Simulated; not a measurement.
# YOF, pressure series

The reference is YOF (space group R-3m, No. 166; a = 3.8195 Å, c = 19.1100 Å (hexagonal axes)).

Cell and atoms are relaxed at each pressure.

Level of theory: PBE (PAW, no SOC).

```csv
variant,band gap,volume per atom
base,4.99 eV,13.41 Å³
pressure 0.9 GPa,5.00 eV,13.32 Å³
pressure 2.1 GPa,5.01 eV,13.21 Å³
pressure 4.5 GPa,5.04 eV,12.99 Å³
pressure 9 GPa,5.09 eV,12.63 Å³
pressure 15 GPa,5.14 eV,12.22 Å³
pressure 22.5 GPa,5.20 eV,11.80 Å³
pressure 30 GPa,5.25 eV,11.43 Å³
```

Load acts through the strain it causes; cell and atoms are relaxed under it. No phonon test of stability was made. Competing high-pressure phases were not computed.
